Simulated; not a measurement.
A set of related cells and their work function (top / bottom face where they differ).

Cell A: a slab of Cu (fcc, Fm-3m) cut along (111), 30 atoms, hexagonal cell of 5.13 Å (22.8 Å²), symmetry P-3m1 within 0.02 Å, 16.3 Å thick under 16 Å of vacuum, in-plane vectors held at the crystal's; planes from bottom to top: Cl | Cu4 × 7 | Cl; added, foreign or displaced atoms, above the top plane and below the bottom plane: two times Cl bound to 3 Cu at 2.39 Å; spin state with PBE: run without spin, k-point mesh 10×10×1.
```
CELL_PARAMETERS angstrom
      5.13338     0.00000     0.00000
      2.56669     4.44564     0.00000
      0.00000     0.00000    31.91269
ATOMIC_POSITIONS crystal
  Cu 0.00194 0.00194 0.30281
  Cu 0.49612 0.00194 0.30281
  Cu 0.00194 0.49612 0.30281
  Cu 0.50000 0.50000 0.30700
  Cu 0.16667 0.16667 0.36664
  Cu 0.66781 0.16437 0.36936
  Cu 0.16437 0.66781 0.36936
  Cu 0.66781 0.66781 0.36936
  Cu 0.83473 0.33264 0.43425
  Cu 0.33264 0.33264 0.43425
  Cu 0.83333 0.83333 0.43463
  Cu 0.33264 0.83473 0.43425
  Cu 0.00000 0.00000 0.50000
  Cu 0.50000 0.00000 0.50000
  Cu 0.00000 0.50000 0.50000
  Cu 0.50000 0.50000 0.50000
  Cu 0.16667 0.16667 0.56537
  Cu 0.66736 0.16527 0.56575
  Cu 0.16527 0.66736 0.56575
  Cu 0.66736 0.66736 0.56575
  Cu 0.83563 0.33219 0.63064
  Cu 0.33219 0.33219 0.63064
  Cu 0.83333 0.83333 0.63336
  Cu 0.33219 0.83563 0.63064
  Cu 0.99806 0.99806 0.69719
  Cu 0.50388 0.99806 0.69719
  Cu 0.99806 0.50388 0.69719
  Cu 0.50000 0.50000 0.69300
  Cl 0.16667 0.16667 0.75560
  Cl 0.83333 0.83333 0.24440
```

Cell B: a slab of Cu (fcc, Fm-3m) cut along (111), 16 atoms, oblique cell of 5.13 × 2.57 Å (11.4 Å²), symmetry P-1 within 0.02 Å, 16.6 Å thick under 15 Å of vacuum, in-plane vectors held at the crystal's; planes from bottom to top: Cl | Cu2 × 7 | Cl; added, foreign or displaced atoms, above the top plane and below the bottom plane: two times Cl bound to 3 Cu at 2.36–2.61 Å; spin state with PBE: run without spin, k-point mesh 10×21×1.
```
Cu7Cl
1.0
    5.13338     0.00000     0.00000
    1.28335     2.22282     0.00000
    0.00000     0.00000    31.91269
Cu Cl
14 2
Direct
  0.00642   0.99409   0.30303
  0.49986   0.00011   0.30478
  0.16783   0.33257   0.36771
  0.66855   0.33163   0.36942
  0.83525   0.66474   0.43441
  0.33291   0.66711   0.43423
  0.00000   0.00000   0.50000
  0.50000   0.00000   0.50000
  0.16475   0.33526   0.56559
  0.66709   0.33289   0.56577
  0.83217   0.66743   0.63229
  0.33145   0.66837   0.63058
  0.99358   0.00591   0.69697
  0.50014   0.99989   0.69522
  0.23645   0.26663   0.75953
  0.76355   0.73337   0.24047
```

Cell C: a slab of Cu (fcc, Fm-3m) cut along (111), 9 atoms, hexagonal cell of 2.57 Å (5.7 Å²), symmetry P-3m1 within 0.02 Å, 17.4 Å thick under 15 Å of vacuum, in-plane vectors held at the crystal's; planes from bottom to top: Cl | Cu × 7 | Cl; added, foreign or displaced atoms, above the top plane and below the bottom plane: two times Cl bound to 3 Cu at 2.87 Å; spin state with PBE: run without spin, k-point mesh 21×21×1.
```yaml
crystal:
  lattice:
    - [2.56669, 0.00000, 0.00000]
    - [1.28335, 2.22282, 0.00000]
    - [0.00000, 0.00000, 31.91269]
  atoms:
    - { symbol: Cu, position: [0.00000, 0.00000, 0.30416] }
    - { symbol: Cu, position: [0.33333, 0.33333, 0.36868] }
    - { symbol: Cu, position: [0.66667, 0.66667, 0.43429] }
    - { symbol: Cu, position: [0.00000, 0.00000, 0.50000] }
    - { symbol: Cu, position: [0.33333, 0.33333, 0.56571] }
    - { symbol: Cu, position: [0.66667, 0.66667, 0.63132] }
    - { symbol: Cu, position: [0.00000, 0.00000, 0.69584] }
    - { symbol: Cl, position: [0.33333, 0.33333, 0.77273] }
    - { symbol: Cl, position: [0.66667, 0.66667, 0.22727] }
```

Plane-wave PAW calculations with the program, its default PAW set, cutoff 420 eV, 500 eV for r2SCAN. The structures are at rest with PBE, within the held lattices; other levels are single points on them. Neutral cells; Fermi-Dirac smearing of at most 0.10 eV in the solids, energies taken to zero width. The lattices are those relaxed with PBE, so at other levels the solids can be strained, which adds to the spread. Larger cells are relaxed from a start prepared with the learned potential CHGNet till forces fall under 0.03 eV/Å, which some starts already meet. No structure search was made; lower ones may exist. No Hubbard U is applied. Values are for these cell sizes. A dispersion term ran beside these levels; it doesn't touch the electrons. Vacuum level less Fermi level; the slabs are metallic.

Problem. Give the work function (top / bottom face where they differ) (eV) at the level r2SCAN, cell by cell.

Solution. 
| system | r2SCAN |
|---|---|
| A | 5.34 |
| B | 5.47 |
| C | 5.57 |

With r2SCAN the top face's value is lowest for A and highest for C.

Problem. How do the other levels compare?

Solution. 
```json
[
 {"cell": "A", "PBE": "5.25"},
 {"cell": "B", "PBE": "5.31"},
 {"cell": "C", "PBE": "5.39"}
]
```

With PBE the top face's value is lowest for A and highest for C.
